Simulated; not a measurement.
## How far PBE-D3(BJ) and r2SCAN+rVV10 part for GaSe, pressure 9 GPa

Base system: GaSe in the beta-GaS type structure (space group P6_3/mmc, No. 194; a = 3.769 Å, c = 15.964 Å; layered, stacked along the Cartesian z axis).

(Cell as relaxed with PBE-D3(BJ).)

Levels (PAW, earlier PAW set): PBE-D3(BJ) (420 eV, scalar-relativistic without spin-orbit coupling); r2SCAN+rVV10 (500 eV, scalar-relativistic without spin-orbit coupling).

Each level relaxes its own structure.

```csv
base,PBE-D3(BJ),r2SCAN+rVV10
volume per atom,24.55 Å³,24.57 Å³
lattice parameter a,3.769 Å,3.753 Å
band gap,0.87 eV,1.47 eV
```

Now apply this change: cell and atoms relaxed at a pressure of 9 GPa.

| quantity | PBE-D3(BJ) | r2SCAN+rVV10 |
|---|---|---|
| c/a ratio | 4.108 | 4.121 |
| volume per atom | 20.73 Å³ | 20.87 Å³ |

PBE-D3(BJ)'s c/a ratio lies 0.013 below r2SCAN+rVV10's; PBE-D3(BJ)'s volume per atom lies 0.14 Å³ below r2SCAN+rVV10's (0.7 %). Neither level is exact; r2SCAN+rVV10 is the comparison here, not a measurement.

Load acts through the strain it causes; cell and atoms are relaxed under it. Whether these cells are dynamically stable was not tested. Competing high-pressure phases were not computed.
